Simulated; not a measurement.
Consider this model of molten Si24Ge24. The frame is taken from the liquid, at a set temperature of 1700 K (mean kinetic temperature of the stretch 1680 K), run with the CHGNet potential and a short-range wall. The volume is set by the preparation, not predicted. It is a model cell: composition and starting density were chosen by hand, and all elements were melted together. Levels lie close to the Fermi energy in this frame, and no moments were tried. The stretch lasted under a few ps.

```
CELL_PARAMETERS angstrom
     10.24744     0.00000     0.00000
      0.00000    10.24744     0.00000
      0.00000     0.00000    10.24744
ATOMIC_POSITIONS crystal
  Si 0.47805 0.08761 0.13078
  Si 0.70186 0.83273 0.17277
  Si 0.71178 0.89877 0.59772
  Si 0.93727 0.17003 0.40058
  Si 0.32220 0.81500 0.29624
  Si 0.67719 0.08172 0.47973
  Si 0.59140 0.12744 0.91609
  Si 0.18153 0.48407 0.40529
  Si 0.05100 0.67712 0.18585
  Si 0.86333 0.62447 0.28822
  Si 0.91300 0.20616 0.16233
  Si 0.60549 0.60688 0.23004
  Si 0.09649 0.24747 0.03405
  Si 0.06435 0.03999 0.15601
  Si 0.25879 0.25011 0.59548
  Si 0.69026 0.93517 0.81267
  Si 0.00366 0.13017 0.68773
  Si 0.07637 0.87664 0.31593
  Si 0.47483 0.31158 0.57357
  Si 0.43842 0.70590 0.85065
  Si 0.62813 0.73854 0.97888
  Si 0.36157 0.60511 0.53319
  Si 0.71148 0.23044 0.70209
  Si 0.54921 0.93986 0.30622
  Ge 0.72279 0.41411 0.19621
  Ge 0.31304 0.99999 0.47290
  Ge 0.20891 0.93732 0.70351
  Ge 0.77525 0.06164 0.05983
  Ge 0.56571 0.70217 0.42827
  Ge 0.19741 0.70059 0.75308
  Ge 0.79495 0.50317 0.89935
  Ge 0.09897 0.60985 0.98285
  Ge 0.09895 0.34292 0.81776
  Ge 0.36260 0.13037 0.80639
  Ge 0.37188 0.54591 0.28773
  Ge 0.61381 0.36529 0.99694
  Ge 0.32241 0.22669 0.20785
  Ge 0.51075 0.31453 0.35318
  Ge 0.47965 0.49845 0.72135
  Ge 0.29035 0.98681 0.01264
  Ge 0.88605 0.85157 0.99113
  Ge 0.33228 0.51223 0.93322
  Ge 0.95892 0.94882 0.53540
  Ge 0.84114 0.69050 0.70964
  Ge 0.76307 0.44012 0.43446
  Ge 0.10877 0.44753 0.17619
  Ge 0.89489 0.31401 0.60295
  Ge 0.07053 0.65943 0.49507
```

Method: PBE, scalar-relativistic without spin-orbit coupling (plane waves to 420 eV, PAW). Sampling: one k-point at (1/4, 1/4, 1/4); Fermi-Dirac width 0.1 eV; no spin polarisation. One k-point is coarse where levels lie close to the Fermi energy, as here: forces can move by some tenths of an eV/Å on a denser mesh.

**Question.** What static pressure (without the ions' kinetic part) does the frame have on this sampling and cutoff?

**Answer.** -0.68 GPa

**Question.** Give the forces on the atoms.

**Answer.** 
```csv
atom,Fx,Fy,Fz
Si1,0.95,-0.95,-0.53
Si2,0.53,-0.56,-0.02
Si3,0.36,-1.72,-0.44
Si4,-0.71,-0.22,0.17
Si5,-0.08,-0.05,0.26
Si6,-0.10,1.15,-1.17
Si7,0.01,0.40,-0.47
Si8,0.20,-1.63,0.81
Si9,0.39,1.84,1.43
Si10,-1.22,0.22,0.68
Si11,-0.17,1.32,1.07
Si12,0.09,0.55,-1.48
Si13,0.84,-0.11,0.21
Si14,1.00,-0.92,-0.64
Si15,-0.83,-0.38,-0.11
Si16,-0.05,-0.27,1.54
Si17,1.18,-0.58,0.80
Si18,0.48,-0.70,0.57
Si19,0.80,-0.26,1.30
Si20,-0.06,0.77,-0.24
Si21,0.50,-0.35,-0.59
Si22,-0.62,0.22,-0.03
Si23,-1.80,-1.02,0.59
Si24,-0.34,0.36,0.47
Ge25,1.15,-0.81,0.30
Ge26,-0.35,0.55,0.16
Ge27,-0.01,0.88,-0.12
Ge28,-0.89,-0.40,-0.21
Ge29,0.01,1.08,1.94
Ge30,0.35,-0.49,-0.30
Ge31,0.04,0.79,-0.58
Ge32,-0.10,-0.54,-2.18
Ge33,0.02,0.21,-0.83
Ge34,-0.38,0.02,-0.14
Ge35,0.59,0.01,-0.94
Ge36,-1.20,-0.24,-1.34
Ge37,-1.38,0.54,0.60
Ge38,0.49,0.09,-1.32
Ge39,0.39,0.36,0.23
Ge40,-0.49,-0.27,0.20
Ge41,0.41,-0.62,-0.35
Ge42,-0.14,-0.85,0.54
Ge43,-0.07,-0.14,-0.77
Ge44,0.01,0.12,0.30
Ge45,-0.01,0.77,0.43
Ge46,0.22,-0.94,0.33
Ge47,0.90,1.61,-0.55
Ge48,-0.90,1.11,0.45
```
(forces in eV/Å)
